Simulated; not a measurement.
Band gap of LiNbO3 (R-3c, No. 167, 10 atoms in the cell; start mp-552588; high-temperature phase) at several levels of theory

No measured value is used here.

```tsv
level (code)	value (eV)	cell (Å³/atom)
r²SCAN+rVV10	3.00	10.54
dielectric-dependent PBEsol hybrid	3.84	10.58
HSE06	(withheld)	10.58
PBE0	4.71	10.58
```

Task: Complete the blanks.

Result: 
- HSE06, value (eV): 3.96

Computed values are for a static lattice. Spin–orbit coupling is included only where a level's name says +SOC; with heavier elements it mostly lowers gaps and can invert bands.  Values are at the PBEsol cell; r²SCAN+rVV10 at the level's own equilibrium cell. Cutoffs and k meshes differ between the levels. The program's density-functional and Hartree–Fock values are scalar-relativistic unless marked +SOC, with PAW data made under PBE.

A start named mp-… is a Materials Project structure, which need not be a measured phase.
